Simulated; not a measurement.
# Step by step: energy to part NaI (rock salt, Fm-3m) into free NaI molecules, per molecule

This concerns the energy to part NaI (rock salt, Fm-3m) into free NaI molecules, per molecule. Reaction: NaI (rock salt) → NaI (gas).

NaI (rock salt, Fm-3m), 2 atoms in the cell. Conventional cell: a = b = c = 6.526 Å, α = β = γ = 90.00°.

An isolated NaI molecule (singlet) in a box of 11 × 11 × 15 Å.

Setting: static, neutral cells (PAW) whose structures rest at the PBE level. The program runs with its PAW set soft_1. Other levels take these structures. The lattices are those relaxed with PBE, so at other levels the solids can be strained, which adds to the spread. Neither level includes dispersion here: the D4 term computed with r2SCAN is taken off, and RPBE was run without one. Spin-orbit coupling is left out.

Total energies of the cells in eV, at zero smearing width. They compare only within one column; the weights balance every element.

```
cell             atoms  weight       r2SCAN         RPBE
---------------  -----  ------  -----------  -----------
NaI (rock salt)      2      −1  -9019.69706  -9013.82410
NaI (gas)            2      +1  -9017.74804  -9012.31803
```

r2SCAN: − (-9019.69706) + (-9017.74804) = 1.949 eV.

RPBE: − (-9013.82410) + (-9012.31803) = 1.506 eV.

What follows from the r2SCAN value: Per mole of the reaction as written, 1.949 eV × 96.485 = 188.0 kJ.
